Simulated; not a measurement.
## AlAs, element substitutions

Take AlAs in the zinc blende structure (space group F-43m, No. 216; a = 5.728 Å) as the base.

Each row replaces one element on all its sites; cell and atoms are relaxed.

Calculations: PBE (plane waves to 420 eV, PAW, no spin-orbit coupling).

| case | lattice parameter a | band gap |
|---|---|---|
| base | 5.728 Å | 1.50 eV |
| As → N | 4.403 Å | 3.31 eV |
| Al → P | 5.856 Å | zero |
| Al → Co | 5.235 Å | zero |

Whether these cells are dynamically stable was not tested. As relaxed here, AsP and CoAs are hypothetical phases, not in the database extracts checked. Starting moments died away, wholly or in part, for Al → Co; another magnetic solution may exist. All final runs are without spin polarisation. This is not the structure that AlN has at room temperature and ambient pressure.

The program is a quantum-chemistry and plane-wave code.
